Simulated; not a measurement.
Start from InAs in the zinc blende structure (space group F-43m, No. 216).

```xyz
2
Lattice="0.0000 3.0932 3.0932 3.0932 0.0000 3.0932 3.0932 3.0932 0.0000" Properties=species:S:1:pos:R:3 pbc="T T T"
As     4.6397     4.6397     4.6397
In     0.0000     0.0000     0.0000
```

Cartesian axes are those of the cell as printed.

The values are results of an electronic-structure code, PBE, PAW, cutoff 420 eV, scalar-relativistic without spin-orbit coupling, not measurements.

For the base:

```
Item                            Result
-----------------------------  -------
Shortest interatomic distance  2.679 Å
Band gap                          zero
```

It is then changed as follows: a free-standing slab of 1 layer (2 atoms, 2 a layer) is cut normal to [110], with 15 Å of vacuum and the in-plane cell held at bulk.

Question: What happens to the shortest interatomic distance?

Answer: The shortest interatomic distance falls by 0.1824 Å to 2.496 Å.

Question: Predict the new band gap.

Answer: The band gap stays zero.

No phonon test of stability was made. All final runs are without spin polarisation. A zero or small gap of InAs can be the functional's error rather than a property of the material.
